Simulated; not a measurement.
Start of a relaxation of Ga(As,Sb) alloy cell Ga2AsSb (zinc blende start), prepared with a machine-learned potential:

```
CELL_PARAMETERS angstrom
     -5.98343     5.98297     5.98291
      5.98297    -5.98343     5.98291
      5.98305     5.98305    -5.98337
ATOMIC_POSITIONS crystal
  Ga 0.99846 0.25920 0.74923
  Ga 0.99072 0.49072 0.48778
  Ga 0.99759 0.73553 0.23745
  Ga 0.26146 0.01120 0.76375
  Ga 0.98937 0.98857 0.99982
  Ga 0.23879 0.25254 0.50027
  Ga 0.23553 0.49759 0.23745
  Ga 0.51120 0.76146 0.76375
  Ga 0.24034 0.74034 0.00046
  Ga 0.51610 0.01610 0.51401
  Ga 0.50974 0.25996 0.24960
  Ga 0.75920 0.49846 0.74923
  Ga 0.48857 0.48937 0.99982
  Ga 0.75254 0.73879 0.50027
  Ga 0.75996 0.00974 0.24960
  Ga 0.75077 0.25077 0.99960
  As 0.24432 0.49642 0.99531
  Sb 0.24392 0.74392 0.74747
  Sb 0.24797 0.99788 0.49820
  As 0.51020 0.25409 0.00301
  Sb 0.24815 0.24958 0.24589
  Sb 0.50591 0.49979 0.75389
  Sb 0.49788 0.74797 0.49820
  As 0.75409 0.01020 0.00301
  Sb 0.50198 0.00198 0.24783
  As 0.75841 0.25841 0.76080
  As 0.75341 0.49573 0.50229
  As 0.99642 0.74432 0.99531
  Sb 0.74958 0.74815 0.24589
  Sb 0.99979 0.00591 0.75389
  As 0.99573 0.25341 0.50229
  As 0.99190 0.49190 0.24463
```

Computed with PBE (plane waves to 420 eV, PAW). Spin–orbit coupling is left out. Its k-point mesh 3×3×3, Fermi–Dirac width 0.01 eV.

Held fixed: nothing of the cell; free forces relaxed under 0.03 eV/Å.

Question: What does it relax into, and how much energy is released?

Answer: The energy falls by 0.072 eV, and the end has space group Cm, which the start had and the run cannot lower.

```
CELL_PARAMETERS angstrom
     -5.98082     5.98483     5.98228
      5.98483    -5.98082     5.98228
      5.97748     5.97748    -5.97827
ATOMIC_POSITIONS crystal
  Ga 0.99642 0.25872 0.74787
  Ga 0.99121 0.49121 0.48589
  Ga 0.99780 0.73372 0.23666
  Ga 0.26340 0.01333 0.76647
  Ga 0.98913 0.98623 0.00004
  Ga 0.23677 0.25325 0.50003
  Ga 0.23372 0.49780 0.23666
  Ga 0.51333 0.76340 0.76647
  Ga 0.23888 0.73888 0.00052
  Ga 0.51855 0.01855 0.51554
  Ga 0.51031 0.26094 0.25011
  Ga 0.75872 0.49642 0.74787
  Ga 0.48623 0.48913 0.00004
  Ga 0.75325 0.73677 0.50003
  Ga 0.76094 0.01031 0.25011
  Ga 0.75226 0.25226 0.99899
  As 0.24120 0.49548 0.99558
  Sb 0.24730 0.74730 0.75012
  Sb 0.25018 0.00034 0.50012
  As 0.50785 0.25528 0.00455
  Sb 0.24672 0.24969 0.24642
  Sb 0.50276 0.49995 0.75306
  Sb 0.50034 0.75018 0.50012
  As 0.75528 0.00785 0.00455
  Sb 0.50225 0.00225 0.24917
  As 0.75785 0.25785 0.75733
  As 0.75399 0.49522 0.49916
  As 0.99548 0.74120 0.99558
  Sb 0.74969 0.74672 0.24642
  Sb 0.99995 0.00276 0.75306
  As 0.99522 0.25399 0.49916
  As 0.99302 0.49302 0.24234
```
